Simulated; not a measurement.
## (ZnSe)6/(ZnTe)6 zinc blende (001) superlattice on ZnSe +1.0%

A (001) superlattice of 6 double layers of ZnSe and 6 of ZnTe (both in the zinc blende type), in-plane lattice that of ZnSe strained by +1 %; the cell holds Zn12Se6Te6. Offsets are the edge of ZnTe less that of ZnSe.

These are PBE (plane waves to 420 eV, PAW) values and carry that method's errors. Spin–orbit coupling is left out; with elements this heavy it can move edges by tenths of an eV. Its k-point mesh 6×6×1, Fermi–Dirac width 0.01 eV.

The period is 36.75 Å and the in-plane lattice vector is 4.095 Å. The strain of bulk ZnSe held on this lattice, in plane and along the normal comes out as +1.01 %, then -1.15 %. The strain of bulk ZnTe held on this lattice, in plane and along the normal comes out as -6.30 %, then +6.49 %, the PBE gap of the superlattice over the mesh and listed points off it is 0.65 eV and the valence offset, ZnTe less ZnSe (PBE) comes out as +0.81 eV. The conduction offset, ZnTe less ZnSe (PBE) comes out as +0.82 eV. The alignment (PBE) is type II (staggered).

```yaml
crystal:
  lattice:
    - [4.09451, 0.00000, 0.00000]
    - [0.00000, 4.09451, 0.00000]
    - [0.00000, 0.00000, 36.74694]
  atoms:
    - { symbol: Zn, position: [0.00000, 0.00000, 0.00302] }
    - { symbol: Se, position: [0.50000, 0.00000, 0.04173] }
    - { symbol: Zn, position: [0.50000, 0.50000, 0.08038] }
    - { symbol: Se, position: [0.00000, 0.50000, 0.11893] }
    - { symbol: Zn, position: [0.00000, 0.00000, 0.15750] }
    - { symbol: Se, position: [0.50000, 0.00000, 0.19605] }
    - { symbol: Zn, position: [0.50000, 0.50000, 0.23461] }
    - { symbol: Se, position: [0.00000, 0.50000, 0.27316] }
    - { symbol: Zn, position: [0.00000, 0.00000, 0.31172] }
    - { symbol: Se, position: [0.50000, 0.00000, 0.35028] }
    - { symbol: Zn, position: [0.50000, 0.50000, 0.38883] }
    - { symbol: Se, position: [0.00000, 0.50000, 0.42748] }
    - { symbol: Zn, position: [0.00000, 0.00000, 0.46620] }
    - { symbol: Te, position: [0.50000, 0.00000, 0.51096] }
    - { symbol: Zn, position: [0.50000, 0.50000, 0.55560] }
    - { symbol: Te, position: [0.00000, 0.50000, 0.60034] }
    - { symbol: Zn, position: [0.00000, 0.00000, 0.64509] }
    - { symbol: Te, position: [0.50000, 0.00000, 0.68985] }
    - { symbol: Zn, position: [0.50000, 0.50000, 0.73461] }
    - { symbol: Te, position: [0.00000, 0.50000, 0.77937] }
    - { symbol: Zn, position: [0.00000, 0.00000, 0.82412] }
    - { symbol: Te, position: [0.50000, 0.00000, 0.86887] }
    - { symbol: Zn, position: [0.50000, 0.50000, 0.91361] }
    - { symbol: Te, position: [0.00000, 0.50000, 0.95825] }
```
